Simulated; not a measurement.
Antifluorite Li2S, treated with PBEsol-D3(BJ) (plane waves, PAW).

Settings: plane-wave cutoff 520 eV, 10×10×10 k mesh, Fermi–Dirac smearing 0.01 eV, scalar-relativistic PAW data made under PBE.

Computed at the level's own relaxed cell.

Estimate the pressure derivative B′ of the bulk modulus, bulk modulus and band gap that the calculation returns.


* **pressure derivative B′ of the bulk modulus**: 3.8
* **bulk modulus**: 47.1 GPa
* **band gap**: 3.15 eV (indirect)

Computing time: very roughly 10 core-seconds.
